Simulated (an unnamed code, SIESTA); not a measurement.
A SIESTA input for a self-consistent single point of FeAl (P1, 2 atoms in the cell) (DFT, GGA PBEsol, numerical atomic orbitals DZP, PseudoDojo PBEsol standard norm-conserving potentials (rewritten from UPF to PSML)):

```
# files in the folder: Al.psml Fe.psml (PseudoDojo PBEsol standard)
SystemName  FeAl
SystemLabel FeAl

NumberOfAtoms                2
NumberOfSpecies              2
%block ChemicalSpeciesLabel
  1 13 Al
  2 26 Fe
%endblock ChemicalSpeciesLabel
LatticeConstant              1.0 Bohr
%block LatticeVectors
     5.499103023    0.000000000    0.000000000
     0.000000000    5.499103023    0.000000000
     0.000000000    0.000000000    5.499103023
%endblock LatticeVectors
AtomicCoordinatesFormat      Ang
%block AtomicCoordinatesAndAtomicSpecies
     1.465513830    1.448149860    1.461157560  1
    -0.010513830    0.006850140   -0.006157560  2
%endblock AtomicCoordinatesAndAtomicSpecies

XC.functional                GGA
XC.authors                   PBEsol
PAO.BasisSize                DZP
PAO.EnergyShift              0.005 Ry
MeshCutoff                   300 Ry
%block kgrid.MonkhorstPack
   10   0   0  0.0
    0  10   0  0.0
    0   0  10  0.0
%endblock kgrid.MonkhorstPack
OccupationFunction           FD
ElectronicTemperature        1160.45 K

MaxSCFIterations             150
SCF.Mixer.Method             Broyden
SCF.Mixer.Weight             0.1
SCF.Mixer.History            6
SCF.DM.Tolerance             1.0E-04
Diag.ParallelOverK           true
WriteForces                  true
Charge.Mulliken              end
```

Question: Give the unnamed-code input for the same structure, mesh, smearing and functional.

Answer: One input that does it (others would too):

Unnamed-code input:
```yaml
# FeAl
crystal:
  lattice:
    - [2.910000, 0.000000, 0.000000]
    - [0.000000, 2.910000, 0.000000]
    - [0.000000, 0.000000, 2.910000]
  atoms:
    - { symbol: Al, position: [0.503613, 0.497646, 0.502116] }
    - { symbol: Fe, position: [-0.003613, 0.002354, -0.002116] }
basis:
  ecutwfc: 420.0 eV
kpoints:
  mp_grid: { grid: [10, 10, 10] }
hamiltonian:
  xc: pbesol
  pseudopotentials: { paw: { folder: ./paw }, kind: paw }
scf:
  occupations: { method: fermi_dirac, width: 0.1 eV }
output:
  forces: true
  eigenvalues: true
  stress: true
```

Basis settings and potentials, where a program has them, do not carry over. This input uses DFT, PBEsol, plane waves, PAW files made with PBE.

The starting cell has typed, rounded lattice constants, without a prior relaxation at this level. Its atoms were displaced at random from the sites of space group no. 221.
